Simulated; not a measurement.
**(Ge,Sn): SnGe7**

A 32-atom cell of (Ge,Sn) started in the diamond structure, site fractions Ge 0.875, Sn 0.125, short-range order 0.00 in the first shell of the mixed sites (0 is random, a negative value favours unlike neighbours), space group C2 at the end.

The mixing enthalpy is taken against the end members in the diamond type, relaxed in the same cell and mesh.

Calculation: PBE (plane waves to 420 eV, PAW). Scalar-relativistic, without spin–orbit coupling. Its k-point mesh 3×3×3, Fermi–Dirac width 0.01 eV.

* **volume per atom**: 25.36 Å³
* **Ge–Ge bonds**: 2.512 Å on average, from 2.477 to 2.563 (49)
* **Ge–Sn bonds**: 2.648 Å on average, from 2.627 to 2.662 (14)
* **Sn–Sn bonds**: 2.799 Å on average, from 2.799 to 2.799 (1)
* **mixing enthalpy per site of the mixed sublattice**: 24 meV
* **departure of the mean lattice parameter from Vegard's line**: under 0.15 %, inside the noise of the relaxations
* **PBE gap over the mesh and listed points off it**: closed or nearly so

```
CELL_PARAMETERS angstrom
     -5.87458     5.87679     5.87572
      5.87565    -5.87830     5.87830
      5.87350     5.87722    -5.87722
ATOMIC_POSITIONS crystal
  Ge 0.00241 0.25123 0.76123
  Ge 0.01487 0.51300 0.49834
  Ge 0.00373 0.75221 0.25625
  Ge 0.25154 0.00135 0.74664
  Sn 0.99929 0.00097 0.00165
  Ge 0.26196 0.25021 0.50228
  Ge 0.25460 0.50441 0.25327
  Ge 0.49506 0.75028 0.74748
  Ge 0.25225 0.74660 0.00024
  Ge 0.49852 0.99629 0.49864
  Ge 0.49057 0.23778 0.23521
  Sn 0.75057 0.49710 0.76170
  Ge 0.49555 0.49772 0.00111
  Ge 0.74761 0.76388 0.49415
  Ge 0.73492 0.98811 0.23761
  Ge 0.74655 0.24812 0.00340
  Ge 0.25154 0.50019 0.00489
  Ge 0.25225 0.75566 0.75202
  Ge 0.25460 0.00019 0.50133
  Ge 0.49555 0.24783 0.99445
  Ge 0.26196 0.26175 0.25968
  Ge 0.49057 0.50278 0.75536
  Ge 0.49852 0.75223 0.49987
  Ge 0.73492 0.99681 0.99731
  Ge 0.49506 0.99478 0.24758
  Ge 0.74761 0.23373 0.75345
  Sn 0.75057 0.50347 0.48887
  Ge 0.01487 0.75187 0.01653
  Ge 0.74655 0.74843 0.24315
  Ge 0.00241 0.00118 0.74118
  Sn 0.99929 0.24832 0.49764
  Ge 0.00373 0.50152 0.24748
```
